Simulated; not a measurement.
Starting geometry of a relaxation of a model of amorphous Hf18O36Cu, as a machine-learned potential (CHGNet) left it. It is a model cell: composition and starting density were chosen by hand, and all elements were melted together.

```
CuHf18O36
1.0
    8.92138     0.00000     0.00000
    0.00000     8.92138     0.00000
    0.00000     0.00000     8.92138
Hf O Cu
18 36 1
Direct
  0.85229   0.34296   0.25967
  0.12702   0.13164   0.20747
  0.71149   0.02132   0.06205
  0.31450   0.64337   0.85573
  0.75759   0.73919   0.35127
  0.42880   0.61314   0.48155
  0.38465   0.83255   0.21309
  0.04216   0.94542   0.86175
  0.05639   0.70384   0.18491
  0.75675   0.09013   0.62228
  0.47555   0.22065   0.31484
  0.38250   0.01309   0.61200
  0.18121   0.33553   0.53452
  0.96563   0.51228   0.83975
  0.69186   0.75247   0.71610
  0.09863   0.78808   0.56245
  0.32341   0.26964   0.92405
  0.66105   0.37554   0.94932
  0.45445   0.45956   0.91241
  0.01108   0.37628   0.67015
  0.80357   0.23315   0.45326
  0.06894   0.32007   0.33522
  0.54721   0.12716   0.50775
  0.00010   0.00064   0.64738
  0.33086   0.83682   0.46721
  0.21350   0.57997   0.58950
  0.26273   0.12546   0.41356
  0.67201   0.60059   0.52751
  0.93541   0.70096   0.69080
  0.73530   0.26735   0.76424
  0.53315   0.01000   0.21797
  0.88376   0.39503   0.02369
  0.47285   0.67076   0.69914
  0.24741   0.63846   0.26491
  0.63009   0.34255   0.19442
  0.29345   0.20732   0.70253
  0.78726   0.83018   0.14562
  0.88853   0.12611   0.16316
  0.80981   0.94989   0.86483
  0.39496   0.39644   0.44346
  0.56254   0.95100   0.72802
  0.23182   0.86160   0.75007
  0.73674   0.58316   0.86448
  0.98910   0.81403   0.37445
  0.88987   0.56604   0.27705
  0.13336   0.12312   0.96334
  0.18017   0.45844   0.91020
  0.54057   0.69023   0.29361
  0.06318   0.72068   0.95402
  0.16885   0.91370   0.17111
  0.40452   0.76885   0.00696
  0.31021   0.25188   0.15267
  0.53920   0.17325   0.96300
  0.74055   0.88214   0.52158
  0.74104   0.40763   0.58951
```

Method: PBE, scalar-relativistic without spin-orbit coupling (plane waves to 420 eV, PAW). Sampling: the zone centre alone; Fermi-Dirac width 0.02 eV; collinear spin, started from a total moment of 1 μB (at the end a net moment of 1.0 μB). The cell is held.

Cut-offs for bonds: Hf-Hf 3.34 Å, Hf-O 2.86 Å, Hf-Cu 3.12 Å, O-O 1.58 Å, O-Cu 2.38 Å, Cu-Cu 2.90 Å. Two cations that share two anions don't count as bonded, nor two that share one unless they lie closer than Hf-Hf 3.25 Å, Hf-Cu 3.04 Å, Cu-Cu 2.82 Å.

**Question.** What does the relaxation do?

**Answer.** The energy falls by 8 meV/atom in 13 steps, and the largest force component goes from 1.07 to 0.015 eV/Å. The run converged. Stress components of up to 4.5 GPa stay. Mean coordination at one set of cut-offs (metal atoms count anions alone where O, N, F or Cl are present): Hf 6.17 to 6.17, O 3.17 to 3.19, Cu 3.00 to 4.00.

**Question.** How do the atoms move (Å, apart from the cell's own change and a common shift)?

**Answer.** 
```json
[
 {"atom": "Cu55", "dx": "0.13", "dy": "-0.02", "dz": "-0.31"},
 {"atom": "O51", "dx": "0.15", "dy": "0.04", "dz": "0.01"},
 {"atom": "O20", "dx": "-0.13", "dy": "-0.02", "dz": "-0.07"},
 {"atom": "O30", "dx": "-0.10", "dy": "0.02", "dz": "-0.06"},
 {"atom": "Hf3", "dx": "-0.05", "dy": "0.10", "dz": "-0.05"},
 {"atom": "O53", "dx": "-0.11", "dy": "-0.04", "dz": "-0.01"},
 {"atom": "O21", "dx": "0.02", "dy": "-0.09", "dz": "-0.07"},
 {"atom": "Hf4", "dx": "0.03", "dy": "0.02", "dz": "0.09"},
 {"atom": "O49", "dx": "0.09", "dy": "0.00", "dz": "0.00"},
 {"atom": "O37", "dx": "0.03", "dy": "0.07", "dz": "0.03"},
 {"atom": "O24", "dx": "0.07", "dy": "0.02", "dz": "-0.03"},
 {"atom": "O19", "dx": "-0.01", "dy": "0.01", "dz": "0.07"},
 {"atom": "O52", "dx": "-0.05", "dy": "0.04", "dz": "0.03"},
 {"atom": "O38", "dx": "0.05", "dy": "-0.03", "dz": "0.03"},
 {"atom": "O47", "dx": "-0.02", "dy": "-0.01", "dz": "-0.07"},
 {"atom": "Hf1", "dx": "-0.02", "dy": "-0.01", "dz": "-0.06"},
 {"atom": "Hf6", "dx": "0.03", "dy": "-0.03", "dz": "0.05"},
 {"atom": "O29", "dx": "0.04", "dy": "0.03", "dz": "0.03"},
 {"atom": "O54", "dx": "0.02", "dy": "-0.02", "dz": "0.05"},
 {"atom": "O48", "dx": "0.00", "dy": "-0.01", "dz": "0.06"},
 {"atom": "O34", "dx": "-0.01", "dy": "-0.02", "dz": "-0.05"},
 {"atom": "O32", "dx": "0.04", "dy": "0.04", "dz": "0.00"},
 {"atom": "O40", "dx": "-0.03", "dy": "-0.02", "dz": "0.04"},
 {"atom": "O27", "dx": "-0.03", "dy": "-0.04", "dz": "0.01"},
 {"atom": "O33", "dx": "0.00", "dy": "-0.03", "dz": "0.04"},
 {"atom": "Hf18", "dx": "0.01", "dy": "-0.04", "dz": "-0.02"},
 {"atom": "O28", "dx": "0.02", "dy": "-0.01", "dz": "0.05"},
 {"atom": "Hf5", "dx": "0.00", "dy": "0.04", "dz": "-0.02"},
 {"atom": "O35", "dx": "-0.04", "dy": "0.00", "dz": "0.02"},
 {"atom": "Hf2", "dx": "-0.03", "dy": "-0.02", "dz": "0.03"},
 {"atom": "O26", "dx": "-0.03", "dy": "-0.04", "dz": "-0.02"},
 {"atom": "Hf13", "dx": "-0.04", "dy": "-0.01", "dz": "0.01"},
 {"atom": "Hf14", "dx": "0.00", "dy": "0.01", "dz": "-0.04"},
 {"atom": "Hf11", "dx": "-0.04", "dy": "0.02", "dz": "-0.01"},
 {"atom": "O50", "dx": "0.03", "dy": "-0.02", "dz": "0.02"},
 {"atom": "Hf10", "dx": "-0.02", "dy": "0.03", "dz": "-0.02"},
 {"atom": "Hf12", "dx": "0.00", "dy": "0.01", "dz": "0.04"},
 {"atom": "Hf16", "dx": "0.04", "dy": "-0.01", "dz": "-0.01"},
 {"atom": "Hf17", "dx": "-0.02", "dy": "0.01", "dz": "0.03"},
 {"atom": "O42", "dx": "0.03", "dy": "-0.01", "dz": "0.02"},
 {"atom": "O45", "dx": "-0.02", "dy": "0.03", "dz": "-0.02"},
 {"atom": "O25", "dx": "0.01", "dy": "-0.03", "dz": "0.03"},
 {"atom": "Hf15", "dx": "0.00", "dy": "0.00", "dz": "0.04"},
 {"atom": "O31", "dx": "-0.02", "dy": "0.02", "dz": "0.02"},
 {"atom": "O41", "dx": "-0.01", "dy": "0.00", "dz": "0.03"},
 {"atom": "O46", "dx": "0.01", "dy": "-0.02", "dz": "0.01"},
 {"atom": "O22", "dx": "-0.02", "dy": "0.01", "dz": "0.01"},
 {"atom": "O23", "dx": "-0.02", "dy": "-0.01", "dz": "0.01"},
 {"atom": "O36", "dx": "-0.02", "dy": "0.01", "dz": "0.01"},
 {"atom": "O44", "dx": "0.02", "dy": "0.00", "dz": "0.02"},
 {"atom": "O43", "dx": "0.02", "dy": "0.00", "dz": "0.01"},
 {"atom": "Hf7", "dx": "0.02", "dy": "0.00", "dz": "0.01"},
 {"atom": "O39", "dx": "0.01", "dy": "0.00", "dz": "-0.01"},
 {"atom": "Hf8", "dx": "0.00", "dy": "0.00", "dz": "-0.01"},
 {"atom": "Hf9", "dx": "-0.01", "dy": "0.00", "dz": "0.00"}
]
```
